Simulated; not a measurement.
## CoSi2, thickness series

The parent structure is CoSi₂ (space group Fm-3m, No. 225; a = 5.3603 Å; non-magnetic). Axes: x, y, z lie along the cube axes.

Free-standing slabs (3 atom(s) a layer) normal to [111] with 15 Å of vacuum; in-plane cell held at bulk.

Levels (PAW, earlier PAW set): PBE (420 eV, no spin-orbit coupling); r2SCAN (500 eV, no SOC).

The base cell above is that of PBE; each level relaxes its own structures.

```tsv
case	shortest interatomic distance, PBE	shortest interatomic distance, r2SCAN
1 layer	2.269 Å	2.246 Å
2 layers	2.289 Å	?
3 layers	2.290 Å	2.269 Å
4 layers	2.288 Å	2.266 Å
5 layers	2.287 Å	?
6 layers	2.289 Å	?
```

Task: Complete the table.

Result: 
- 2 layers, shortest interatomic distance, r2SCAN: 2.267 Å
- 5 layers, shortest interatomic distance, r2SCAN: 2.266 Å
- 6 layers, shortest interatomic distance, r2SCAN: 2.267 Å

PBE lies above r2SCAN in every row, by 0.021 Å to 0.023 Å. Near ties aside, they put the cases in the same order.

Stability against distortions was not tested. Seeded moments were not kept for the base. All final runs are without spin polarisation. An odd electron count without spin: CoSi2.
